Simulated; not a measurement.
Spinel MgAl₂O₄ was calculated with G0W0@PBEsol (hard PAW, contour deformation).

The cell has the measured lattice parameters. Conventional cell: a = 8.0832 Å, b = 8.0832 Å, c = 8.0832 Å, α = 90.00°, β = 90.00°, γ = 90.00°.

The quasiparticle gap at Γ at a fixed k mesh 2×2×2:

```csv
response cutoff,value (eV)
"175 eV, 1275 empty bands",8.059
"210 eV, 1676 empty bands",8.121
"280 eV, 2581 empty bands",8.187
"350 eV, 3607 empty bands",8.222
```

Q: Taking the value to converge with the response cutoff E as E^(−3/2), extrapolate from the last two rows.

A: With y = y∞ + c/w and weights w = 4685 and 6548 for the last two rows, y∞ = (w2 y2 − w1 y1)/(w2 − w1) = (6548 × 8.222 − 4685 × 8.187)/1863 = 8.310 eV, which lies 0.088 beyond the last row. Successive pairs of rows give 8.318, 8.309, 8.310. The limit also hangs on the law assumed, so its last digits aren't firm.

The other settings are not extrapolated, so this is the limit in one setting alone.
